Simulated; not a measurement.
TiC, response to strain

The reference is TiC in the rock salt structure (space group Fm-3m, No. 225; relaxed with 0.1 eV smearing).

```xyz
2
Lattice="0.0000 2.1665 2.1665 2.1665 0.0000 2.1665 2.1665 2.1665 0.0000" Properties=species:S:1:pos:R:3 pbc="T T T"
Ti     0.0000     0.0000     0.0000
C      2.1665     2.1665     2.1665
```

Cartesian axes are those of the cell as printed.

Strains are applied to the cell and any free atomic positions relax; under biaxial strain the out-of-plane vector relaxes too.

The values are results of plane-wave PAW DFT at the PBE level (unnamed code 420 eV), without spin-orbit coupling, not measurements.

Notes on the quantities. energy relative to the base: free energy F; pressure: mean of the normal stresses, compression positive.

| change | out-of-plane strain | energy relative to the base | shortest interatomic distance | pressure |
|---|---|---|---|---|
| base | – | 0 meV/atom | 4.094 bohr | 0.0 GPa |
| biaxial strain −2.50 %, plane normal [111], relaxed out of plane | +1.45 % | +22 meV/atom | 4.046 bohr | 9.8 GPa |
| biaxial strain −2.08 %, plane normal [111], relaxed out of plane | … | … | … | … |
| biaxial strain −1.67 %, plane normal [111], relaxed out of plane | +0.97 % | +9.8 meV/atom | 4.062 bohr | 6.3 GPa |
| biaxial strain +0.42 %, plane normal [111], relaxed out of plane | -0.24 % | +0.6 meV/atom | 4.102 bohr | -1.5 GPa |
| biaxial strain +0.83 %, plane normal [111], relaxed out of plane | -0.48 % | +2.3 meV/atom | 4.110 bohr | -2.9 GPa |
| biaxial strain +1.25 %, plane normal [111], relaxed out of plane | -0.72 % | +5.2 meV/atom | 4.119 bohr | -4.3 GPa |
| biaxial strain +1.67 %, plane normal [111], relaxed out of plane | -0.96 % | +9.1 meV/atom | 4.127 bohr | -5.6 GPa |
| biaxial strain +2.08 %, plane normal [111], relaxed out of plane | -1.20 % | +14 meV/atom | 4.135 bohr | -6.9 GPa |
| biaxial strain +2.50 %, plane normal [111], relaxed out of plane | -1.44 % | +20 meV/atom | 4.143 bohr | -8.1 GPa |

Q: What belongs in the blanks?

A: 
- biaxial strain −2.08 %, plane normal [111], relaxed out of plane, out-of-plane strain: +1.21 %
- biaxial strain −2.08 %, plane normal [111], relaxed out of plane, energy relative to the base: +15 meV/atom
- biaxial strain −2.08 %, plane normal [111], relaxed out of plane, shortest interatomic distance: 4.054 bohr
- biaxial strain −2.08 %, plane normal [111], relaxed out of plane, pressure: 8.0 GPa

No phonon test of stability was made. All final runs are without spin polarisation.
